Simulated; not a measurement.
The work function (top / bottom face where they differ) in a series of structures.

Cell A: a slab of W (bcc, Im-3m) cut along (110), 33 atoms, oblique cell of 6.37 × 5.51 Å (28.7 Å²), symmetry Cm, 16.8 Å thick under 16 Å of vacuum, in-plane vectors held at the crystal's; planes from bottom to top: W4 × 8 | O; added, foreign or displaced atoms, above the top plane: O bound to 3 W at 2.06–2.10 Å; spin state with PBE: run without spin, k-point mesh 7×8×1.
```
W32O
1.0
    6.36741     0.00000     0.00000
    3.18370     4.50244     0.00000
    0.00000     0.00000    33.29071
W O
32 1
Direct
  0.74950   0.50090   0.24279
  0.24958   0.50078   0.24279
  0.74955   0.00086   0.24275
  0.24960   0.00073   0.24275
  0.99953   0.00087   0.30799
  0.49953   0.00088   0.30800
  0.99958   0.50076   0.30796
  0.49948   0.50096   0.30798
  0.74949   0.50092   0.37588
  0.24952   0.50096   0.37588
  0.74963   0.00069   0.37579
  0.24942   0.00110   0.37585
  0.99954   0.00093   0.44340
  0.49945   0.00096   0.44340
  0.99933   0.50131   0.44335
  0.49974   0.50047   0.44332
  0.74943   0.50101   0.51114
  0.24954   0.50103   0.51114
  0.74932   0.00139   0.51115
  0.24987   0.00032   0.51091
  0.99895   0.00098   0.57870
  0.50009   0.00093   0.57870
  0.00070   0.49859   0.57841
  0.49856   0.50285   0.57854
  0.75126   0.49935   0.64682
  0.24941   0.49928   0.64685
  0.75233   0.99564   0.64551
  0.25039   0.99954   0.64666
  0.00150   0.99605   0.71388
  0.50222   0.99643   0.71380
  0.99326   0.51319   0.71256
  0.51328   0.47392   0.70997
  0.18494   0.13038   0.74870
```

Cell B: a slab of W (bcc, Im-3m) cut along (110), 9 atoms, oblique cell of 3.18 × 2.76 Å (7.2 Å²), symmetry Cm, 16.9 Å thick under 16 Å of vacuum, in-plane vectors held at the crystal's; planes from bottom to top: W × 8 | O; added, foreign or displaced atoms, above the top plane: O bound to 3 W at 2.01–2.09 Å; spin state with PBE: run without spin, k-point mesh 18×20×1.
```yaml
crystal:
  lattice:
    - [3.18370, 0.00000, 0.00000]
    - [1.59185, 2.25122, 0.00000]
    - [0.00000, 0.00000, 33.29071]
  atoms:
    - { symbol: W, position: [0.49481, 0.01046, 0.24331] }
    - { symbol: W, position: [0.99488, 0.01031, 0.30849] }
    - { symbol: W, position: [0.49496, 0.01013, 0.37639] }
    - { symbol: W, position: [0.99495, 0.01017, 0.44395] }
    - { symbol: W, position: [0.49500, 0.01006, 0.51171] }
    - { symbol: W, position: [0.99635, 0.00732, 0.57907] }
    - { symbol: W, position: [0.50325, 0.99369, 0.64719] }
    - { symbol: W, position: [0.02162, 0.95662, 0.71473] }
    - { symbol: O, position: [0.37918, 0.24124, 0.75075] }
```

Plane-wave PAW calculations with the program, its default PAW set, cutoff 420 eV, 500 eV for r2SCAN. The structures are at rest with PBE, within the held lattices; other levels are single points on them. Neutral cells; Fermi-Dirac smearing of at most 0.10 eV in the solids, energies taken to zero width. The lattices are those relaxed with PBE, so at other levels the solids can be strained, which adds to the spread. Larger cells are relaxed from a start prepared with the learned potential CHGNet, on a coarser mesh till forces fall under 0.03 eV/Å, which some starts already meet. No structure search was made; lower ones may exist. The runs are scalar-relativistic, without spin-orbit coupling. The d electrons get no Hubbard U. Values are for these cell sizes. A dispersion term ran beside these levels; it doesn't touch the electrons. Vacuum level less Fermi level; the slabs are metallic.

### Question
What does PBE give for the work function (top / bottom face where they differ) of each cell (eV)?

### Answer
```json
[
 {"cell": "A", "PBE": "4.76 / 4.79"},
 {"cell": "B", "PBE": "6.30 / 4.80"}
]
```

With PBE the top face's value of B exceeds that of A by 1.54 eV.

### Question
Does the picture change with the functional?

### Answer
```tsv
system	r2SCAN
A	4.80 / 4.86
B	6.54 / 4.86
```

With r2SCAN the top face's value of B exceeds that of A by 1.74 eV.
